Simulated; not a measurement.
Consider ZrN in the rock salt structure (space group Fm-3m, No. 225; a = 4.553 Å; relaxed with 0.1 eV smearing). Axes: x, y, z lie along the cube axes.

The values are results of PBEsol/PAW, no spin-orbit coupling, earlier PAW set, not measurements.

Before the change:

```
Property   Result
--------  -------
Pressure  0.0 GPa
```

Perturbation: the symmetric strain tensor [-0.0052 0.0024 0.0148; 0.0024 0.0013 0.0027; 0.0148 0.0027 0.0265]; the atoms relax in the strained cell.

Question: How does this affect the energy relative to the base and pressure?

Answer: The energy grows by 17 meV/atom; the pressure (mean of the normal stresses, compression positive) goes from zero to -5.2 GPa.

Stability against distortions was not tested. All final runs are without spin polarisation. An odd electron count without spin: ZrN.
